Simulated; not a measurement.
## β-phase GaSe (model structure)

The numbers are results of r²SCAN-D4 (plane waves, PAW), not measurements.

Cell: relaxed at this level.

```json
{
 "interlayer_binding_energy": "14.5 meV/Å²",
 "layer_repeat_distance": "8.087 Å",
 "gap_between_the_layers": "3.346 Å"
}
```

Spin–orbit coupling is not included.

It cost very roughly 5 core-minutes of CPU time.

A model structure was made by putting elements into a prototype or built by hand; here it ended with the formula and space group of a phase in our tables.

The program is a quantum-chemistry and plane-wave code.
